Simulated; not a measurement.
Here is the system:

```yaml
crystal:
  lattice:
    - [3.31580, 0.00000, 0.00000]
    - [1.65790, 2.87156, 0.00000]
    - [0.00000, 0.00000, 5.07192]
  atoms:
    - { symbol: Zn, position: [0.66667, 0.66667, 0.00924] }
    - { symbol: Zn, position: [0.33333, 0.33333, 0.50924] }
    - { symbol: O, position: [0.66667, 0.66667, 0.61596] }
    - { symbol: O, position: [0.33333, 0.33333, 0.11596] }
```

No spin polarisation.

All numbers come from r2SCAN, no spin-orbit coupling, earlier PAW set. Settings: 12×12×7 k-points, 0.05 eV Fermi–Dirac smearing.

Q: Predict the valence-band top at Γ (three highest levels, from the VBM).

A: 0.00, 0.00, -0.10 eV.

Q: What pressure (mean of the normal stresses, compression positive) does the calculation give?

A: -3.46 GPa.

Q: What is the computed electron mass (principal values)?

A: 0.18, 0.18, 0.20 mₑ (at Γ).

The levels and masses belong to the bands next to the band gap. The cells carry an imposed strain or load. Effective masses come from finite differences of ±0.01 Å⁻¹. Whether these cells are dynamically stable was not tested. The cell was made from ZnO in the wurtzite structure (space group P6_3mc, No. 186) by this change: biaxial strain +2.49 %, plane normal [001], relaxed out of plane.
